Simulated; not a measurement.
# Response to strain in W

The reference is W in the bcc (W type) structure (space group Im-3m, No. 229; a = 3.184 Å; relaxed with 0.1 eV smearing). Axes: x, y, z lie along the cube axes.

Strains are applied to the cell and any free atomic positions relax.

Level of theory: PBE, no spin-orbit coupling.

Candidates:
(a) uniaxial strain ε_zz = +3.00 %
(b) uniaxial strain ε_zz = −2.00 %
(c) uniaxial strain ε_zz = −1.50 %

Notes on the quantities. energy relative to the base: free energy F.

Question: Order them by energy relative to the base, highest first.

Answer: (a) uniaxial strain ε_zz = +3.00 % (+22 meV/atom), (b) uniaxial strain ε_zz = −2.00 % (+11 meV/atom), (c) uniaxial strain ε_zz = −1.50 % (+6.0 meV/atom)

Whether these cells are dynamically stable was not tested. The final runs are not spin-polarised.
